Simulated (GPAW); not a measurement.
## How a calculation on YN (Fm-3m, 2 atoms in the cell) responds to its settings

```xyz
2
Lattice="0.0000 2.4895 2.4895 2.4895 0.0000 2.4895 2.4895 2.4895 0.0000" Properties=species:S:1:pos:R:3 pbc="T T T"
Y      0.0000     0.0000     0.0000
N      2.4895     2.4895     2.4895
```

Base run A: PBE, GPAW PAW datasets PBE (gpaw-data 1.0.1) (GPAW), self-consistent single point.

Its settings: mode = pw; ecut = 900 eV; xc = PBE; kpts = 11 11 11; mesh shift (steps) = 0 0 0; occupations.name = methfessel-paxton; occupations.width = 0.1 eV; occupations.order = 0; nbands = -4; convergence.forces = 0.001 eV/Å; convergence.bands = -2; symmetry.symmorphic = false; symmetry.tolerance = 0.0005; maxiter = 120.

The starting cell comes from a database of computed structures (which also holds hypothetical and non-ambient phases and stackings), without a prior relaxation at this level. Its lattice was rescaled by a random factor within 2.5 % of one.

ΔF is the free energy per atom less that of run A. A dash stands where there is no value to compare (another energy zero or no entropy term, no result, no spin, no clean gap, or a mesh too coarse for one). 

```tsv
run	change	ΔF (meV/atom)	gap on the mesh (eV)	TS (meV/atom)
A	base	0.00	0.336	0.0
B	occupations.width: 0.1 eV → 0.3 eV	-0.25	–	0.9
C	occupations.name: methfessel-paxton → fermi-dirac; occupations.width: 0.1 eV → 0.3 eV; occupations.order: 0 → default	-9.2	–	32.0
D	occupations.name: methfessel-paxton → improved-tetrahedron-method; occupations.width: 0.1 eV → default; occupations.order: 0 → default	0.00	0.336	0.0
E	occupations.name: methfessel-paxton → fermi-dirac; occupations.width: 0.1 eV → 0 eV; occupations.order: 0 → default	0.00	0.336	0.0
```

Run C against A: The free energy drops by 9.2 meV/atom.

Run D against A: The free energy hardly moves (within 1 meV/atom) and the gap on the mesh stays at 0.336 eV.
